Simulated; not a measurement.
System: BeF2 (P3₁21, No. 152). Method: PBE0 (plane waves, PAW).

Settings: plane-wave cutoff 460 eV, 6×6×6 k mesh, Fermi–Dirac smearing 0.01 eV, scalar-relativistic PAW data made under PBE.

Cell (measured lattice):

```yaml
crystal:
  lattice:
    - [2.36950, -4.10409, 0.00000]
    - [2.36950, 4.10409, 0.00000]
    - [0.00000, 0.00000, 5.18750]
  atoms:
    - { symbol: Be, position: [0.47000, 0.00000, 0.33333] }
    - { symbol: Be, position: [0.00000, 0.47000, 0.66667] }
    - { symbol: Be, position: [0.53000, 0.53000, 0.00000] }
    - { symbol: F, position: [0.41640, 0.26710, 0.21312] }
    - { symbol: F, position: [0.73290, 0.14930, 0.54645] }
    - { symbol: F, position: [0.85070, 0.58360, 0.87979] }
    - { symbol: F, position: [0.26710, 0.41640, 0.78688] }
    - { symbol: F, position: [0.14930, 0.73290, 0.45355] }
    - { symbol: F, position: [0.58360, 0.85070, 0.12021] }
```

Task: What does this level give for the band gap and smallest direct gap on the k points sampled?

Result: 
- band gap: 11.56 eV (on the SCF k mesh) (indirect)
- smallest direct gap on the k points sampled: 11.73 eV

Note: cell and atoms aren't relaxed at this level (largest force component 0.03 eV/Å, pressure 0.9 GPa).

The computed numbers hold no vibrational or temperature effects.

Computing time: about 8 core-minutes (a rough figure).

The program is a code for electronic structure.
